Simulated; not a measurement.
Start from NaCl in the rock salt structure (space group Fm-3m, No. 225; a = 5.6015 Å). Axes: x, y, z lie along the cube axes.

Level of theory: PBEsol (PAW, without spin-orbit coupling).

Now apply this change: the cell is stretched by 2.50 % along z with no lateral relaxation, atoms relaxed at fixed cell.

**Question.** Predict the stress tensor and what it implies for the stiffness.

**Answer.** Stress of the strained cell less that of the base (GPa, compression positive):
```
  -0.27    0.00    0.00
   0.00   -0.27    0.00
   0.00    0.00   -1.16
```

Then −Δσ_ii/ε with ε = 0.0250 gives secant stiffness values (nonlinear terms included at this strain): C33 ≈ 46 GPa, C13 ≈ 11 GPa and C23 ≈ 11 GPa.

No phonon test of stability was made.
